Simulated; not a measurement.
Data:

End structure of a constructed model of the (111) surface of fcc Ni, ferromagnetic, a layer of Mg in place of the second plane (bottom of the slab: a bare face, its two planes held):

```xyz
6
Lattice="2.4886 0.0000 0.0000 -1.2443 2.1552 0.0000 0.0000 0.0000 26.5000" Properties=species:S:1:pos:R:3 pbc="T T T"
Ni     0.0000     1.4368     8.0682
Ni     1.2443     0.7184    10.1001
Ni     0.0000     0.0000    12.1262
Ni     0.0000     1.4368    14.1787
Mg     1.2443     0.7184    16.3413
Ni     0.0000     0.0000    18.4587
```

Set-up: 6 atoms, 10.4 Å thick at the start (thin: gaps and levels are the slab's own); mesh 17x17x1; 0.1 eV smearing; dipole correction on; 2 atoms held, the rest relaxed; held to the start's symmetry, so lower structures may exist; spin-polarised, ending with about 2.1 μB a cell; orders that need a larger cell were not tried, no spin-orbit, no U. It is one candidate, not shown to be the stable structure of the face.

What work function of the top face does PBE give?

4.95 eV
